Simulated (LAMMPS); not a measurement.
Consider a symmetric tilt boundary about [001] in Cu (fcc), boundary plane (310) in molecular dynamics.

Computed with classical MD, pair style eam/alloy, file AlCu.eam.alloy (LAMMPS).

Σ5, energy 0.89 J/m² at 0 K; heated in steps, 60 ps sampled at each, free outer surfaces; steps at which the grains lost their order are left out.

| T (K) | disordered width (Å) | disordered share in the grains |
|---|---|---|
| 679 | 1.9 | 0.00 |
| 951 | (withheld) | 0.00 |
| 1086 | (withheld) | 0.00 |

Question: Complete the blanks.

Answer: 
- 1086, disordered width (Å): 5.2
- 951, disordered width (Å): 4.0
